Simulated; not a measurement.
Model: Si(100) 2x1 dimer surface, one row of 4 dimers, 5 layers, bottom layer H-capped and fixed, every top atom capped by H; cell 7.7 x 15.3 Å; two neighbouring H replaced by OH; about 5 Å thick over the host's atoms, 24 atoms held; the lower dihydride is canted and the layers over it are shifted sideways by a few tenths of an Å, alike in all states. The numbers are results of PBE-D3(BJ) (plane waves to 420 eV, PAW), not measurements. k mesh 2 x 1 x 1. The slab states were run without spin polarisation. No Hubbard U. A thicker slab, a larger cell or a denser mesh can move such energies by a tenth of an eV or more. No zero-point or entropy terms are included. Each state was relaxed from one prepared geometry.

End state of this step: DMZ exchanges a ligand with a surface O-H group and alkane forms. Atoms near the product:

```
atom    x (Å)   y (Å)   z (Å)
------  -----  ------  ------
Si(35)  4.077  12.143   7.606
H(60)   8.805  12.134   9.010
H(61)   4.606  12.149   9.011
O(62)   4.524   8.248   9.225
H(63)   5.643  10.406  10.577
O(64)   8.787   8.283   9.186
H(65)   9.515   8.248   9.829
Zn(a0)  5.773   7.285  10.095
C(a1)   6.635  10.525  11.026
H(a2)   6.650  10.064  12.021
H(a3)   7.385  10.047  10.384
H(a4)   6.865  11.592  11.119
C(a5)   6.944   6.233  11.164
H(a6)   7.667   5.730  10.511
H(a7)   7.487   6.884  11.861
H(a8)   6.386   5.480  11.733
```

Problem. What energy does it take to move CH4 into the gas, one a cell, with the surface relaxed behind it, and what are its closest contacts before it leaves?

Solution. 0.18 eV. Its closest contacts to the rest of the cell: H(a3)...O(64) 2.55 Å, H(63)...H(61) 2.56 Å, H(63)...O(62) 2.78 Å.

Here DMZ is dimethylzinc.
